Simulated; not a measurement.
The parent structure is Mn₃GaN in the anti-perovskite structure (space group Pm-3m, No. 221; a = 3.7225 Å; in a low-moment ferromagnetic state, about 0.8 μB per Mn). Axes: x, y, z lie along the cube axes.

Level of theory: plane-wave PAW DFT at the PBEsol level (unnamed code 420 eV), no SOC.

It is then changed as follows: every lattice vector is stretched by 2.40 %; the atoms relax in the strained cell.

Predict the stress tensor and what it implies for the stiffness.

Stress of the strained cell less that of the base (GPa, compression positive):
```
  -15.7     0.0     0.0
    0.0   -15.7     0.0
    0.0     0.0   -15.7
```

Then B = −ΔP/(ΔV/V₀) with ΔV/V₀ = 0.0737 gives secant stiffness values (nonlinear terms included at this strain): B ≈ 212 GPa.

As a check, the harmonic strain energy −½ V₀ Δσ:ε is 36 meV/atom; the computed energy rise is 40 meV/atom.

The stiffness belongs to this collinear low-moment ferromagnetic state. Real Mn₃GaN orders as a non-collinear triangular antiferromagnet with larger moments and a larger lattice constant, which was not run here. Whether these cells are dynamically stable was not tested.
